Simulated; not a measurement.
## Several settings converged on InN (F-43m, 2 atoms in the cell)

```
CELL_PARAMETERS angstrom
      0.00000     2.47755     2.47755
      2.47755     0.00000     2.47755
      2.47755     2.47755     0.00000
ATOMIC_POSITIONS crystal
  In 0.00000 0.00000 0.00000
  N  0.25000 0.25000 0.25000
```

Base method: LDA (PW92), default PAW files made with PBE (plane waves).

Base settings: basis.ecutwfc = 420 eV; kpoints.mp_grid.grid = 9 9 9; hamiltonian.xc = lda; hamiltonian.pseudopotentials = {kind: paw} (the program's default PAW files); scf.occupations.method = fermi_dirac; scf.occupations.width = 0.02 eV.

Core times come from one kind of shared machine, to one figure; runs under 30 s give none.

**Zone-centre phonons against the cutoff**

In this ladder: phonons.method = dfpt.

The mesh stays at the base's, so the ladder's end is converged at best in this setting alone.

Frequencies are those of the unrelaxed cell, without the LO-TO term of polar crystals.

Only quantities that move along the ladder and can be compared are tabulated.

```tsv
basis.ecutwfc	highest zone-centre frequency (cm⁻¹)
210 eV	589.1
250 eV	472.2
295 eV	462.1
355 eV	458.0
420 eV	460.3
505 eV	460.7
630 eV	460.7
```

Coarsest basis.ecutwfc that holds the highest zone-centre frequency within 1 cm⁻¹ of the last step, with all finer ones: 420 eV; the step before is off by 2.7 cm⁻¹.

**The q mesh of the phonons**

In this ladder: kpoints.mp_grid.grid = 12 12 12; phonons.method = dfpt.

Only quantities that move along the ladder and can be compared are tabulated.

Thermal sums run over frequencies interpolated from this q mesh.

| phonons.qmesh | zero-point energy (meV/atom) | vibrational free energy at 300 K (meV/atom) | core time / last (rough) |
|---|---|---|---|
| 1 1 1 | 52.98 | 16.89 | – |
| 2 2 2 | 60.91 | 26.29 | 0.05 |
| 3 3 3 | 61.60 | 26.71 | 0.1 |
| 4 4 4 | 61.85 | 27.44 | 0.3 |
| 6 6 6 | 61.91 | 27.57 | 1 |

Coarsest phonons.qmesh that holds the vibrational free energy at 300 K within 1 meV/atom of the last step, with all finer ones: 3 3 3, at about 0.1 of the last step's time; the step before is off by 1.3 meV/atom.

Coarsest phonons.qmesh that holds the zero-point energy within 0.2 meV/atom of the last step, with all finer ones: 4 4 4, at about 0.3 of the last step's time; the step before is off by 0.31 meV/atom.

On the base run: the starting cell has typed, rounded lattice constants, without a prior relaxation at this level. Its lattice was rescaled by up to half a per cent. The run gives no clean gap (levels at the Fermi energy touch, overlap or are partly filled at this smearing), which alone does not show that the compound is a metal.

Keys are those of the program.
